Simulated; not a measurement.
Effect of uniaxial stress, 5 GPa compression along x on BaNi2As2

The reference is BaNi₂As₂ (space group I4/mmm, No. 139; a = 4.055 Å, c = 11.714 Å; non-magnetic; a cell from a computed database, its experimental status unchecked). Axes: x, y, z lie along a, b, c of the conventional cell.

The change: uniaxial stress, 5 GPa compression along x; all other stress components relax to zero.

All numbers come from plane-wave PAW DFT at the PBEsol level (unnamed code 420 eV), no SOC. Γ-centred 16×16×16 mesh, Fermi–Dirac width 0.05 eV.

```csv
quantity,base,changed,shift
volume per atom,19.26 Å³,18.87 Å³,-0.39 Å³
space group,I4/mmm (No. 139),Immm (No. 71),–
shortest interatomic distance,2.330 Å,2.305 Å,-0.025 Å
energy relative to the base (free energy F),0 meV/atom,+21 meV/atom,+21 meV/atom
band gap,zero,zero,–
"strain response (xx, yy, zz) (rough)",–,"(−6.72, −1.77, +6.91) %",–
```

Without a gap, meshes like the base's 16×16×16 leave anisotropic stresses uncertain by several tenths of a GPa, and small strain energies with them. Beyond what the load breaks, stability against distortions was not tested. Seeded moments were not kept for the base. All final runs are without spin polarisation. BaNi2As2 has a high density of states at the Fermi level and may be magnetic at this level.
